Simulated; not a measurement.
The reference is Ta$_{2}$O$_{5}$ (space group Pmmm, No. 47; a = 3.670 Å, b = 3.859 Å, c = 6.433 Å; a cell from a computed database, its experimental status unchecked).

Perturbation: a hydrostatic pressure of 7.5 GPa.

Levels (PAW): PBEsol (420 eV, no spin-orbit coupling); PBEsol+SOC (420 eV, with spin-orbit coupling).

The geometry is relaxed with PBEsol.

| Property | Result |
|---|---|
| PBEsol pressure | 7.50 GPa |
| PBEsol band gap | 0.35 eV |

Q: What does PBEsol+SOC give at this geometry for the pressure, electron mass and band gap?

A: The pressure decreases by 0.34 GPa, from 7.50 GPa to 7.16 GPa; the electron mass amounts to 0.94 mₑ along a, 0.34 mₑ along b, 2.2 mₑ along c (at X); the band gap shrinks by 0.097 eV (0.35 eV → 0.26 eV).

Single points use the geometry relaxed with PBEsol. Differences between runs with and without spin-orbit coupling are approximate. With Ta present, leaving out spin-orbit coupling can change the band edges. Load acts through the strain it causes; cell and atoms are relaxed under it. Effective masses come from finite differences of ±0.01 Å⁻¹. No phonon test of stability was made. Competing high-pressure phases were not computed. The small gap belongs to this seven-atom Pmmm cell and can change with the level of theory; real Ta2O5 is a wide-gap insulator, so the gap and masses here don't describe the known material.
